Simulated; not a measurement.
The structure below was relaxed with r2SCAN, scalar-relativistic without spin-orbit coupling.

Space group I-4m2 (No. 119); a = b = 3.264 Å, c = 13.865 Å, α = β = γ = 90.00°

```csv
atom,site,symmetry,x,y,z
P,4f,2mm.,0.5000,0.0000,0.0813
As,2c,-4m2,0.0000,0.5000,0.2500
B,4e,2mm.,0.0000,0.0000,0.1614
B,2b,-4m2,0.0000,0.0000,0.5000
```

Q: Write out a cell with all atoms.

A: 
```
B3AsP2
1.0
    3.26440     0.00000     0.00000
    0.00000     3.26440     0.00000
    0.00000     0.00000    13.86518
P As B
4 2 6
Cartesian
  1.63220   0.00000   1.12736
  1.63220   0.00000   5.80523
  0.00000   1.63220   8.05995
  0.00000   1.63220  12.73782
  0.00000   1.63220   3.46630
  1.63220   0.00000  10.39889
  1.63220   1.63220   4.69510
  0.00000   0.00000   2.23749
  1.63220   1.63220   0.00000
  0.00000   0.00000  11.62769
  1.63220   1.63220   9.17008
  0.00000   0.00000   6.93259
```
This is the conventional cell.

Each cell is one ordered arrangement of few atoms, which overstates ordering effects compared with a random alloy. No phonon test of stability was made. The cell was made from BAs by this change: x(P) = 0.667, 6 atoms, I-4m2.
